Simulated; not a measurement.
**CdSiP2: pressure series**

Consider CdSiP2 in the chalcopyrite structure (space group I-42d, No. 122; a = 5.644 Å, c = 10.500 Å).

Cell and atoms are relaxed at each pressure.

The values are results of PBEsol, no SOC, earlier PAW set, not measurements.

Problem. Only one of these has no band gap. Which?
A) pressure −1 GPa
B) pressure 30 GPa
C) pressure 0.9 GPa
D) pressure −2 GPa

Solution. B, pressure 30 GPa. Computed: pressure 30 GPa: zero; pressure −2 GPa: 1.30 eV; pressure −1 GPa: 1.27 eV; pressure 0.9 GPa: 1.21 eV

The mesh was chosen for an insulator and is coarse for the gapless case. At 30 GPa the relaxation left the chalcopyrite form: the cell collapsed until c was shorter than a, though the space group stayed I-42d. The zero gap belongs to this collapsed structure and doesn't show that compressed chalcopyrite itself loses its gap. Load acts through the strain it causes; cell and atoms are relaxed under it. Stability against distortions was not tested. Competing high-pressure phases were not computed. The final runs are not spin-polarised.
